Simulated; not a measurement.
## Point defect V_N in wurtzite GaN

Calculation: PBE, PAW (plane waves to 420 eV). A 3×2×2 supercell of 96 sites was used; the energies come from a 2×2×2 shifted sampling of its zone. Site at the start: the N site. Finite-size correction: monopole term and site-potential alignment. Dielectric constants: PBE linear response of the host. Host gap at this level: 1.71 eV. These values are not converged in cell size to better than tenths of an eV. Levels are measured in PBE's own, too narrow, gap. Spin–orbit coupling is left out. Each state is the lowest found from its start.

Formation energies E_f are given with the Fermi level at the valence-band maximum. Chemical conditions: Ga-rich (Δμ(N) = -0.88 eV; only phases computed here count, gases as isolated molecules at 0 K); N-rich (Δμ(N) = 0.00 eV; only phases computed here count, gases as isolated molecules at 0 K). Reference phases: N: N2 molecule in a box.

```json
[
 {"charge": "+3*", "moment (μB)": "not spin-polarised", "largest move off a lattice site (Å)": "0.45", "image correction with alignment (eV)": "–", "E_f, Ga-rich (eV)": "–", "E_f, N-rich (eV)": "–"},
 {"charge": "+2*", "moment (μB)": "1.0", "largest move off a lattice site (Å)": "0.26", "image correction with alignment (eV)": "–", "E_f, Ga-rich (eV)": "–", "E_f, N-rich (eV)": "–"},
 {"charge": "+1", "moment (μB)": "not spin-polarised", "largest move off a lattice site (Å)": "0.06", "image correction with alignment (eV)": "0.09", "E_f, Ga-rich (eV)": "0.53", "E_f, N-rich (eV)": "1.42"},
 {"charge": "0*", "moment (μB)": "1.0", "largest move off a lattice site (Å)": "0.05", "image correction with alignment (eV)": "–", "E_f, Ga-rich (eV)": "–", "E_f, N-rich (eV)": "–"},
 {"charge": "−1*", "moment (μB)": "not spin-polarised", "largest move off a lattice site (Å)": "0.10", "image correction with alignment (eV)": "–", "E_f, Ga-rich (eV)": "–", "E_f, N-rich (eV)": "–"}
]
```

* No level in the gap is found for these charges. At +3 and +2 the Ga neighbours move well outward, a sign of holes held at least partly at the vacancy, but the +3/+2 and +2/+1 levels come out 0.1 to 0.2 eV below the valence-band maximum, which is within this cell's error. At charges 0 and −1 electrons occupy the conduction band; such a state is shallow or no state of the defect.

Flagged in the runs: a host whose relaxation on this sampling wasn't shown to rest, a strain field that reaches the edge of the cell.

All states together cost around 4 core-hours (rough).
